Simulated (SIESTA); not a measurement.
Band structure of Te₂Pt (P-3m1, 3 atoms in the cell).

```
Te2Pt
1.0
    4.03564     0.00000     0.00000
   -2.01782     3.49497     0.00000
    0.00000     0.00000     5.46310
Te Pt
2 1
Direct
  0.66667   0.33333   0.75086
  0.33333   0.66667   0.24914
  0.00000   0.00000   0.00000
```

Method of the run: GGA PBE, numerical atomic orbitals DZP, PseudoDojo PBE standard norm-conserving potentials (rewritten from UPF to PSML) (SIESTA 5.4.2).

Settings: XC.functional = GGA; XC.authors = PBE; potentials = PseudoDojo PBE standard; PAO.BasisSize = DZP; PAO.EnergyShift = 0.01 Ry; MeshCutoff = 400 Ry; kgrid.MonkhorstPack = 9 9 6; OccupationFunction = FD; ElectronicTemperature = 100 meV; MaxSCFIterations = 150; SCF.Mixer.Method = Pulay; SCF.Mixer.Weight = 0.1; SCF.Mixer.History = 6; SCF.DM.Tolerance = 1.0E-05.

The starting cell comes from a database of computed structures (which also holds hypothetical and non-ambient phases and stackings), without a prior relaxation at this level. Its lattice was rescaled by a random factor within 2.5 % of one. Spin-orbit coupling is off. Spin polarisation is off. Values carry the incompleteness of an atom-centred basis.

Levels in eV from the Fermi level, bands 22 to 27:
```json
[
 {"point": "Γ", "22": "-2.58", "23": "-0.43", "24": "-0.43", "25": "1.23", "26": "1.23", "27": "1.25"},
 {"point": "M", "22": "-3.38", "23": "-3.33", "24": "-3.15", "25": "-2.85", "26": "0.24", "27": "2.27"},
 {"point": "K", "22": "-3.59", "23": "-2.27", "24": "-1.87", "25": "-1.87", "26": "-0.20", "27": "-0.20"},
 {"point": "A", "22": "-2.28", "23": "-1.39", "24": "-0.93", "25": "-0.93", "26": "2.10", "27": "2.10"},
 {"point": "L", "22": "-3.42", "23": "-3.21", "24": "-2.43", "25": "-0.84", "26": "0.71", "27": "1.28"},
 {"point": "H", "22": "-3.81", "23": "-3.52", "24": "-2.62", "25": "-2.62", "26": "2.08", "27": "2.08"}
]
```

Bands cross the Fermi level along this path, so the cell is metallic at this level.

Higher empty bands are left out: an atom-centred basis made for the valence describes them poorly.
